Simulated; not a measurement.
A structure of (CaO)14/(NaF)6 rock salt (001) superlattice on CaO off equilibrium:

```xyz
40
Lattice="3.4162 0.0000 0.0000 0.0000 3.4162 0.0000 0.0000 0.0000 47.5997" Properties=species:S:1:pos:R:3 pbc="T T T"
Ca     0.0000     0.0000     0.0000
O      1.7081     1.7081     0.0000
Ca     1.7081     1.7081     2.4156
O      0.0000     0.0000     2.4156
Ca     0.0000     0.0000     4.8312
O      1.7081     1.7081     4.8312
Ca     1.7081     1.7081     7.2469
O      0.0000     0.0000     7.2469
Ca     0.0000     0.0000     9.6625
O      1.7081     1.7081     9.6625
Ca     1.7081     1.7081    12.0781
O      0.0000     0.0000    12.0781
Ca     0.0000     0.0000    14.4937
O      1.7081     1.7081    14.4937
Ca     1.7081     1.7081    16.9093
O      0.0000     0.0000    16.9093
Ca     0.0000     0.0000    19.3250
O      1.7081     1.7081    19.3250
Ca     1.7081     1.7081    21.7406
O      0.0000     0.0000    21.7406
Ca     0.0000     0.0000    24.1562
O      1.7081     1.7081    24.1562
Ca     1.7081     1.7081    26.5718
O      0.0000     0.0000    26.5718
Ca     0.0000     0.0000    28.9874
O      1.7081     1.7081    28.9874
Ca     1.7081     1.7081    31.4030
O      0.0000     0.0000    31.4030
Na     0.0000     0.0000    33.7593
F      1.7081     1.7081    33.7593
Na     1.7081     1.7081    36.0561
F      0.0000     0.0000    36.0561
Na     0.0000     0.0000    38.3529
F      1.7081     1.7081    38.3529
Na     1.7081     1.7081    40.6498
F      0.0000     0.0000    40.6498
Na     0.0000     0.0000    42.9466
F      1.7081     1.7081    42.9466
Na     1.7081     1.7081    45.2434
F      0.0000     0.0000    45.2434
```

Method: PBE (plane waves to 420 eV, PAW). Scalar-relativistic, without spin–orbit coupling. Its k-point mesh 7×7×1, Fermi–Dirac width 0.01 eV.

Task: What forces act on the atoms (eV/Å, in the order given), and what is the pressure?

Result: 
```json
[
 {"atom": "Ca1", "Fx": "0.000", "Fy": "0.000", "Fz": "0.221"},
 {"atom": "O2", "Fx": "0.000", "Fy": "0.000", "Fz": "0.114"},
 {"atom": "Ca3", "Fx": "0.000", "Fy": "0.000", "Fz": "-0.047"},
 {"atom": "O4", "Fx": "0.000", "Fy": "0.000", "Fz": "-0.058"},
 {"atom": "Ca5", "Fx": "0.000", "Fy": "0.000", "Fz": "-0.001"},
 {"atom": "O6", "Fx": "0.000", "Fy": "0.000", "Fz": "0.005"},
 {"atom": "Ca7", "Fx": "0.000", "Fy": "0.000", "Fz": "0.000"},
 {"atom": "O8", "Fx": "0.000", "Fy": "0.000", "Fz": "-0.001"},
 {"atom": "Ca9", "Fx": "0.000", "Fy": "0.000", "Fz": "0.000"},
 {"atom": "O10", "Fx": "0.000", "Fy": "0.000", "Fz": "0.000"},
 {"atom": "Ca11", "Fx": "0.000", "Fy": "0.000", "Fz": "0.000"},
 {"atom": "O12", "Fx": "0.000", "Fy": "0.000", "Fz": "0.000"},
 {"atom": "Ca13", "Fx": "0.000", "Fy": "0.000", "Fz": "0.000"},
 {"atom": "O14", "Fx": "0.000", "Fy": "0.000", "Fz": "0.000"},
 {"atom": "Ca15", "Fx": "0.000", "Fy": "0.000", "Fz": "0.000"},
 {"atom": "O16", "Fx": "0.000", "Fy": "0.000", "Fz": "0.000"},
 {"atom": "Ca17", "Fx": "0.000", "Fy": "0.000", "Fz": "0.000"},
 {"atom": "O18", "Fx": "0.000", "Fy": "0.000", "Fz": "0.000"},
 {"atom": "Ca19", "Fx": "0.000", "Fy": "0.000", "Fz": "0.000"},
 {"atom": "O20", "Fx": "0.000", "Fy": "0.000", "Fz": "0.000"},
 {"atom": "Ca21", "Fx": "0.000", "Fy": "0.000", "Fz": "0.000"},
 {"atom": "O22", "Fx": "0.000", "Fy": "0.000", "Fz": "0.001"},
 {"atom": "Ca23", "Fx": "0.000", "Fy": "0.000", "Fz": "0.001"},
 {"atom": "O24", "Fx": "0.000", "Fy": "0.000", "Fz": "-0.005"},
 {"atom": "Ca25", "Fx": "0.000", "Fy": "0.000", "Fz": "0.047"},
 {"atom": "O26", "Fx": "0.000", "Fy": "0.000", "Fz": "0.058"},
 {"atom": "Ca27", "Fx": "0.000", "Fy": "0.000", "Fz": "-0.221"},
 {"atom": "O28", "Fx": "0.000", "Fy": "0.000", "Fz": "-0.114"},
 {"atom": "Na29", "Fx": "0.000", "Fy": "0.000", "Fz": "-0.049"},
 {"atom": "F30", "Fx": "0.000", "Fy": "0.000", "Fz": "0.178"},
 {"atom": "Na31", "Fx": "0.000", "Fy": "0.000", "Fz": "0.010"},
 {"atom": "F32", "Fx": "0.000", "Fy": "0.000", "Fz": "0.013"},
 {"atom": "Na33", "Fx": "0.000", "Fy": "0.000", "Fz": "0.000"},
 {"atom": "F34", "Fx": "0.000", "Fy": "0.000", "Fz": "-0.001"},
 {"atom": "Na35", "Fx": "0.000", "Fy": "0.000", "Fz": "0.000"},
 {"atom": "F36", "Fx": "0.000", "Fy": "0.000", "Fz": "0.001"},
 {"atom": "Na37", "Fx": "0.000", "Fy": "0.000", "Fz": "-0.010"},
 {"atom": "F38", "Fx": "0.000", "Fy": "0.000", "Fz": "-0.013"},
 {"atom": "Na39", "Fx": "0.000", "Fy": "0.000", "Fz": "0.049"},
 {"atom": "F40", "Fx": "0.000", "Fy": "0.000", "Fz": "-0.178"}
]
```

Pressure: -0.35 GPa.
